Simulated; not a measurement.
```yaml
crystal:
  lattice:
    - [3.93647, 0.00000, 0.00000]
    - [0.00000, 3.93647, 0.00000]
    - [0.00000, 0.00000, 38.61657]
  atoms:
    - { symbol: Ca, position: [0.00000, 0.00000, 0.00267] }
    - { symbol: O, position: [0.50000, 0.50000, 0.99645] }
    - { symbol: Ti, position: [0.50000, 0.50000, 0.04953] }
    - { symbol: O, position: [0.50000, 0.00000, 0.04510] }
    - { symbol: O, position: [0.00000, 0.50000, 0.04510] }
    - { symbol: Ca, position: [0.00000, 0.00000, 0.10464] }
    - { symbol: O, position: [0.50000, 0.50000, 0.09715] }
    - { symbol: Ti, position: [0.50000, 0.50000, 0.15038] }
    - { symbol: O, position: [0.50000, 0.00000, 0.14617] }
    - { symbol: O, position: [0.00000, 0.50000, 0.14617] }
    - { symbol: Ca, position: [0.00000, 0.00000, 0.20573] }
    - { symbol: O, position: [0.50000, 0.50000, 0.19810] }
    - { symbol: Ti, position: [0.50000, 0.50000, 0.25132] }
    - { symbol: O, position: [0.50000, 0.00000, 0.24715] }
    - { symbol: O, position: [0.00000, 0.50000, 0.24715] }
    - { symbol: Ca, position: [0.00000, 0.00000, 0.30672] }
    - { symbol: O, position: [0.50000, 0.50000, 0.29906] }
    - { symbol: Ti, position: [0.50000, 0.50000, 0.35224] }
    - { symbol: O, position: [0.50000, 0.00000, 0.34814] }
    - { symbol: O, position: [0.00000, 0.50000, 0.34814] }
    - { symbol: Ca, position: [0.00000, 0.00000, 0.40755] }
    - { symbol: O, position: [0.50000, 0.50000, 0.40004] }
    - { symbol: Ti, position: [0.50000, 0.50000, 0.45309] }
    - { symbol: O, position: [0.50000, 0.00000, 0.44921] }
    - { symbol: O, position: [0.00000, 0.50000, 0.44921] }
    - { symbol: Ca, position: [0.00000, 0.00000, 0.50760] }
    - { symbol: O, position: [0.50000, 0.50000, 0.50098] }
    - { symbol: Ti, position: [0.50000, 0.50000, 0.55374] }
    - { symbol: O, position: [0.50000, 0.00000, 0.55023] }
    - { symbol: O, position: [0.00000, 0.50000, 0.55023] }
    - { symbol: Sr, position: [0.00000, 0.00000, 0.60598] }
    - { symbol: O, position: [0.50000, 0.50000, 0.60252] }
    - { symbol: V, position: [0.50000, 0.50000, 0.65447] }
    - { symbol: O, position: [0.50000, 0.00000, 0.65310] }
    - { symbol: O, position: [0.00000, 0.50000, 0.65310] }
    - { symbol: Sr, position: [0.00000, 0.00000, 0.70398] }
    - { symbol: O, position: [0.50000, 0.50000, 0.70283] }
    - { symbol: V, position: [0.50000, 0.50000, 0.75257] }
    - { symbol: O, position: [0.50000, 0.00000, 0.75212] }
    - { symbol: O, position: [0.00000, 0.50000, 0.75212] }
    - { symbol: Sr, position: [0.00000, 0.00000, 0.80233] }
    - { symbol: O, position: [0.50000, 0.50000, 0.80141] }
    - { symbol: V, position: [0.50000, 0.50000, 0.85131] }
    - { symbol: O, position: [0.50000, 0.00000, 0.85083] }
    - { symbol: O, position: [0.00000, 0.50000, 0.85083] }
    - { symbol: Sr, position: [0.00000, 0.00000, 0.90169] }
    - { symbol: O, position: [0.50000, 0.50000, 0.89997] }
    - { symbol: V, position: [0.50000, 0.50000, 0.95022] }
    - { symbol: O, position: [0.50000, 0.00000, 0.94913] }
    - { symbol: O, position: [0.00000, 0.50000, 0.94913] }
```

All values below come from PBE (plane waves to 420 eV, PAW). No spin–orbit coupling; the runs are not spin-polarised. Its k-point mesh 9×9×1, Fermi–Dirac width 0.05 eV.

Q: This cell holds two materials in layers. Name them, and give its main results.

A: A (001) superlattice of 6 unit cells of CaTiO3 and 4 of SrVO3 (both in the cubic perovskite type), in-plane lattice that of SrTiO3; the cell holds Ca6O30Ti6Sr4V4 (CaTiO3 held in this type, which need not be the stable form; untilted, as the cell's symmetry holds it, where a distortion can lie lower; ending in P4mm with a mean c/a of 0.98, so no longer cubic).
strain of bulk CaTiO3 held on this lattice, in plane and along the normal: +1.40 %, then -0.79 %
strain of bulk SrVO3 held on this lattice, in plane and along the normal: +2.03 %, then -1.38 %
slope of the mean potential energy in CaTiO3: -3.5 MV/cm × e
slope of the mean potential energy in SrVO3: +4.2 MV/cm × e
